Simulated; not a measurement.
Consider the following.

```yaml
crystal:
  lattice:
    - [3.53437, 0.00000, 0.00000]
    - [-1.76719, 3.06086, 0.00000]
    - [0.00000, 0.00000, 15.04134]
  atoms:
    - { symbol: S, position: [0.33333, 0.66667, 0.09699] }
    - { symbol: Ga, position: [0.66667, 0.33333, 0.16958] }
    - { symbol: Ga, position: [0.66667, 0.33333, 0.33042] }
    - { symbol: S, position: [0.33333, 0.66667, 0.40301] }
    - { symbol: S, position: [0.66667, 0.33333, 0.59699] }
    - { symbol: Ga, position: [0.33333, 0.66667, 0.66958] }
    - { symbol: Ga, position: [0.33333, 0.66667, 0.83042] }
    - { symbol: S, position: [0.66667, 0.33333, 0.90301] }
```

No spin polarisation.

All numbers come from PBEsol-D3(BJ), PAW, 420 eV (no SOC). k-mesh 11×11×3 (Γ-centred); smearing 0.05 eV (Fermi–Dirac).

**Question.** Predict the band gap and gap character.

**Answer.** The band gap is 1.29 eV and the gap character (in this cell's own zone, which can be folded) is indirect, Γ → M.

No symmetry-breaking start was tried, so stability is untested.
